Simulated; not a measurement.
Defect: interstitial Be in 3C silicon carbide, charge state +2. The step: Be moves alone to another site; the atom moves 3.10 Å along (0.00, 0.50, 0.50) of the unit cell; the moving atom starts with neighbours 4 C at 1.84; 6 Si at 2.30 Å and ends with 4 C at 1.84; 6 Si at 2.30 Å. A PBE band (plane-wave PAW, a 2×2×2 k-point mesh shifted by half a step, 64 host sites, 150 SCF runs with any check of the saddle's order, static, no finite-size correction) gives a forward barrier of 2.45 eV. The program found a first-order saddle point. The charge state is imposed; whether it is stable for some Fermi level was not computed. Sites that were not tried may lie lower.

Single points at the band's start and saddle point can refine it. Rough cost of one point, in units of the band's mean SCF on the same machine:

```json
[
 {"Level": "PBE, a 3×3×3 k-point mesh shifted by half a step", "Cost of one point": "about 4"},
 {"Level": "r2SCAN at 500 eV, a 2×2×2 k-point mesh shifted by half a step", "Cost of one point": "about 2"}
]
```

### Question
Which of these move the barrier by more than 0.1 eV, and how far does each move it?

### Answer
PBE, a 3×3×3 k-point mesh shifted by half a step: 0.00 eV; r2SCAN at 500 eV, a 2×2×2 k-point mesh shifted by half a step: +0.16 eV. Each functional is compared with PBE at the same k-points.

The program is a quantum-chemistry and plane-wave code.
